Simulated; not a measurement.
S on the 1x1 (0001) surface of hexagonal WC (cut with top plane W), one in a 2x1 cell, energies for each (14.8 Å²). Energies are against ⅛ S8(g), without zero-point or thermal terms; each row is named by its start.

Host crystal: hexagonal WC, a metal or without a clear band gap (PBE).

These are PBE (plane waves to 420 eV, PAW) values and carry that method's errors.

**Question.** Which site binds most strongly?
(A) over C at depth 1.4 Å
(B) hollow W-W-W

**Answer.** A, over C at depth 1.4 Å. Adsorption energies: over C at depth 1.4 Å -3.09 eV; hollow W-W-W -2.39 eV.
